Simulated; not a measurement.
```xyz
2
Lattice="-0.0072 2.1012 2.1113 2.1012 -0.0072 2.1113 2.0940 2.0940 0.0000" Properties=species:S:1:pos:R:3 pbc="T T T"
Mg     0.0000     0.0000     0.0000
O      2.0940     2.0940     2.1113
```

Computed with PBEsol, rigid bands (plane waves, PAW, scalar-relativistic). Condition of this run: uniaxial stress along [110] of 2 GPa (compression positive) (the target of the relaxation). How the cell was made: cell and atoms relaxed with PBEsol, then loaded as said.

Question: What conductivity effective mass do dilute holes have at 300 K, taken from the conductivity averaged over directions?

Answer: 2.2 mₑ. The stress makes the holes clearly lighter along [110] than along [1-10].

Question: Predict the electron conductivity mass (n e² τ/σ) at 300 K, by direction if it differs.

Answer: 0.35 mₑ.

Question: And the band gap?

Answer: 4.64 eV at this level; semilocal functionals usually fall short of the measured gap.

Rigid bands, one relaxation time for all states, no polarons. Spin-orbit coupling is left out.
